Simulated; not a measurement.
**wurtzite AlN (P6_3mc) under uniaxial stress along c**

Cell and atoms are relaxed with PBEsol to each stress (compression positive); bands and masses by PBEsol with spin-orbit coupling, rigid bands (plane waves, PAW). Strains are changes of length against the unloaded cell.

Space group P6₃mc (No. 186); a = 3.114 Å, b = 3.114 Å, c = 4.984 Å, α = 90.00°, β = 90.00°, γ = 120.00°

```json
[
 {"atom": "Al", "site": "2b", "symmetry": "3m.", "x": "0.6667", "y": "0.3333", "z": "0.4990"},
 {"atom": "N", "site": "2b", "symmetry": "3m.", "x": "0.3333", "y": "0.6667", "z": "0.3810"}
]
```

```csv
stress (GPa),strain c (%),strain basal x (%),gap (eV),mₑ* c,mₑ* basal x,mₕ* c,mₕ* basal x
-2.00,0.63,-0.13,4.103,0.29,0.31,0.47,3.8
-1.00,0.32,-0.06,4.100,0.30,0.31,0.43,3.8
0,0,0,4.095,0.30,0.31,0.41,3.7
1.00,-0.33,0.07,4.091,0.30,0.31,0.40,3.6
2.00,-0.66,0.14,4.084,0.30,0.31,0.38,3.5
```

c is the direction of the load; basal y strains as basal x. Masses are conductivity masses at 300 K in electron masses.

Q: From the two loads next to zero, find the Young modulus and the ratio of transverse to axial strain.

A: Between -1.00 and 1.00 GPa the strain along c changes by -0.65 % and that along basal x by 0.13 %. The modulus is 2.00/0.0065 = 310 GPa and the ratio of the strains 0.20 (PBEsol, atoms relaxed).

Q: How fast does the gap move on either side of zero load?

A: Under tension, (4.103 − 4.095) eV over -2.00 GPa = -4 meV/GPa, or about 1.3 eV per unit strain; under compression, (4.084 − 4.095) eV over 2.00 GPa = -6 meV/GPa, or about 1.7 eV per unit strain. The two slopes part by 2 meV/GPa; each band edge is resolved to about 0.002 eV, which is enough to show that the gap falls with compression but not to tell the two slopes apart.

Masses are those of dilute carriers in rigid bands with one relaxation time, without polarons. Third decimals of gaps are kept for the arithmetic. Every relaxation keeps the wurtzite phase (space group P6_3mc under this load), so a transition, a distortion that breaks the symmetry or fracture can't show.
